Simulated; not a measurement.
Response to strain in Li

Start from Li in the bcc (W type) structure (space group Im-3m, No. 229; a = 3.434 Å; relaxed with 0.1 eV smearing). Axes: x, y, z lie along the cube axes.

Strains are applied to the cell and any free atomic positions relax; under biaxial strain the out-of-plane vector relaxes too.

Level of theory: DFT with PBEsol, PAW potentials and a 420 eV plane-wave cutoff, scalar-relativistic without spin-orbit coupling.

Notes on the quantities. in-plane stress: mean in-plane stress (compression positive); energy relative to the base: free energy F.

```csv
variant,in-plane stress,energy relative to the base,volume per atom
base,–,0 meV/atom,20.25 Å³
"biaxial strain −2.50 %, plane normal [001], relaxed out of plane",0.0 GPa,+0.1 meV/atom,20.23 Å³
"biaxial strain −2.00 %, plane normal [001], relaxed out of plane",0.0 GPa,+0.1 meV/atom,20.23 Å³
"biaxial strain −1.00 %, plane normal [001], relaxed out of plane",0.0 GPa,0.0 meV/atom,20.23 Å³
"biaxial strain −0.50 %, plane normal [001], relaxed out of plane",0.0 GPa,0.0 meV/atom,20.24 Å³
"biaxial strain +0.50 %, plane normal [001], relaxed out of plane",0.0 GPa,0.0 meV/atom,20.28 Å³
"biaxial strain +1.00 %, plane normal [001], relaxed out of plane",0.0 GPa,+0.1 meV/atom,20.31 Å³
"biaxial strain +1.50 %, plane normal [001], relaxed out of plane",-0.1 GPa,+0.1 meV/atom,20.34 Å³
"biaxial strain +2.00 %, plane normal [001], relaxed out of plane",-0.1 GPa,+0.3 meV/atom,20.39 Å³
"biaxial strain +2.50 %, plane normal [001], relaxed out of plane",-0.2 GPa,+0.5 meV/atom,20.45 Å³
```

Stability against distortions was not tested.
